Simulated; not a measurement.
```yaml
crystal:
  lattice:
    - [26.50000, 0.00000, 0.00000]
    - [0.00000, 24.50000, 0.00000]
    - [0.00000, 0.00000, 2.69393]
  atoms:
    - { symbol: Mo, position: [0.21557, 0.50000, 0.00151] }
    - { symbol: Mo, position: [0.25875, 0.40923, 0.31880] }
    - { symbol: Mo, position: [0.25875, 0.59077, 0.31880] }
    - { symbol: Mo, position: [0.30670, 0.31940, 0.68121] }
    - { symbol: Mo, position: [0.30529, 0.50000, 0.67203] }
    - { symbol: Mo, position: [0.30670, 0.68060, 0.68121] }
    - { symbol: Mo, position: [0.35778, 0.23357, 0.99849] }
    - { symbol: Mo, position: [0.35290, 0.40814, 0.00001] }
    - { symbol: Mo, position: [0.35290, 0.59186, 0.00001] }
    - { symbol: Mo, position: [0.35778, 0.76643, 0.99849] }
    - { symbol: Mo, position: [0.40265, 0.31761, 0.32799] }
    - { symbol: Mo, position: [0.40324, 0.50000, 0.33917] }
    - { symbol: Mo, position: [0.40265, 0.68239, 0.32799] }
    - { symbol: Mo, position: [0.45205, 0.22863, 0.68119] }
    - { symbol: Mo, position: [0.45162, 0.40936, 0.66084] }
    - { symbol: Mo, position: [0.45162, 0.59064, 0.66084] }
    - { symbol: Mo, position: [0.45205, 0.77137, 0.68119] }
    - { symbol: Mo, position: [0.50000, 0.31628, 0.00000] }
    - { symbol: Mo, position: [0.50000, 0.50000, 0.00000] }
    - { symbol: Mo, position: [0.50000, 0.68372, 0.00000] }
    - { symbol: Mo, position: [0.54795, 0.22863, 0.31881] }
    - { symbol: Mo, position: [0.54838, 0.40936, 0.33916] }
    - { symbol: Mo, position: [0.54838, 0.59064, 0.33916] }
    - { symbol: Mo, position: [0.54795, 0.77137, 0.31881] }
    - { symbol: Mo, position: [0.59735, 0.31761, 0.67201] }
    - { symbol: Mo, position: [0.59676, 0.50000, 0.66083] }
    - { symbol: Mo, position: [0.59735, 0.68239, 0.67201] }
    - { symbol: Mo, position: [0.64222, 0.23357, 0.00151] }
    - { symbol: Mo, position: [0.64710, 0.40814, 0.99999] }
    - { symbol: Mo, position: [0.64710, 0.59186, 0.99999] }
    - { symbol: Mo, position: [0.64222, 0.76643, 0.00151] }
    - { symbol: Mo, position: [0.69330, 0.31940, 0.31879] }
    - { symbol: Mo, position: [0.69471, 0.50000, 0.32797] }
    - { symbol: Mo, position: [0.69330, 0.68060, 0.31879] }
    - { symbol: Mo, position: [0.74125, 0.40923, 0.68120] }
    - { symbol: Mo, position: [0.74125, 0.59077, 0.68120] }
    - { symbol: Mo, position: [0.78443, 0.50000, 0.99849] }
```

Level of theory: PBE (plane waves to 420 eV, PAW). Mesh 1×1×22. No spin polarisation, so a magnetic state wasn't tested. Periodic along z alone, with about 11 Å of vacuum beside it. A model structure. Symmetry and one short period hold its shape; lower forms weren't sought. Values not marked SOC lack spin–orbit coupling. Buckling under compression is shut out by symmetry and the short period.

Task: Say what this body is, and give its properties.

Result: Bare Mo wire along [111], 37 atoms a period. An idealised model, cut from the bulk lattice.
- largest distance between nuclei across the axis = 15.07 Å
- energy over the bulk Mo = +700 meV/atom
- PBE gap = none (under 0.01 eV)
- crossings of the Fermi level between Γ and the zone edge (49 points) = 38, each for both spins (ideal conductance 38 × 2e²/h)
- work function (PBE) = 4.31 eV
- axial stiffness dF/dε = 569 nN
